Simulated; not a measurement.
```xyz
32
Lattice="-5.6204 5.6218 5.6221 5.6204 -5.6218 5.6221 5.6236 5.6251 -5.6221" Properties=species:S:1:pos:R:3 pbc="T T T"
Ga     5.6228     2.8133    -2.8190
Ga     5.6147     0.0824    -0.0016
Ga     5.6212    -2.8101     2.9008
Ga     2.7644     5.5865    -2.8576
Ga    -0.0879    -0.0004     0.0020
Ga     2.8515     2.8543    -0.0402
Ga     2.7628    -0.0424     2.8601
Ga     5.6228     2.8133     2.7244
Ga     2.7705    -2.8527     5.5819
Ga     0.0895     5.6238     0.0020
Ga     0.0008     2.8117     2.8174
Ga     2.8609     5.6620     2.7645
Ga     0.0073    -0.0808     5.6205
Ga     2.8522     2.8522     5.6634
Ga    -2.7611     5.6658     2.8601
Ga    -2.8506     2.7713     5.6634
P      1.3830    -1.4505     4.2167
P      7.0279     1.4086     1.3842
P      1.4281     4.2188    -1.4059
As    -1.4267     1.3639     4.2163
As     1.4099     1.4044     1.3818
P      4.2177     4.2181     1.3842
As     4.2378     1.4066     4.2159
As    -4.2362     4.2169     4.2159
As    -1.4083     4.2191     1.3818
P      1.4078     7.0276     1.4284
As     1.4283     4.2595     4.2163
P      4.1939    -4.2172     4.2162
As     1.4023     1.4067     7.0464
P      4.2175     4.2209    -4.1937
P      4.2390     1.4522    -1.4054
As     4.2197    -1.4051     1.4242
```

The mixing enthalpy is taken against the end members in the zinc blende type, relaxed in the same cell and mesh.

Calculation: PBE (plane waves to 420 eV, PAW). Spin–orbit coupling is left out; PBE gaps are too small against experiment. Its k-point mesh 3×3×3, Fermi–Dirac width 0.01 eV.

### Question
Give the composition and order of this alloy cell, and its volume, bond lengths, mixing enthalpy and gap.

### Answer
A 32-atom cell of Ga(P,As) started in the zinc blende structure, site fractions P 0.500, As 0.500, short-range order 0.00 in the first shell of the mixed sites (0 is random, a negative value favours unlike neighbours), space group C2 at the end.
| Property | Value |
|---|---|
| volume per atom | 22.22 Å³ |
| Ga–P bonds | 2.398 Å on average, from 2.379 to 2.418 (32) |
| As–Ga bonds | 2.473 Å on average, from 2.455 to 2.490 (32) |
| mixing enthalpy per site of the mixed sublattice | 12 meV |
| departure of the mean lattice parameter from Vegard's line | under 0.15 %, inside the noise of the relaxations |
| PBE gap over the mesh and listed points off it | 0.81 eV |
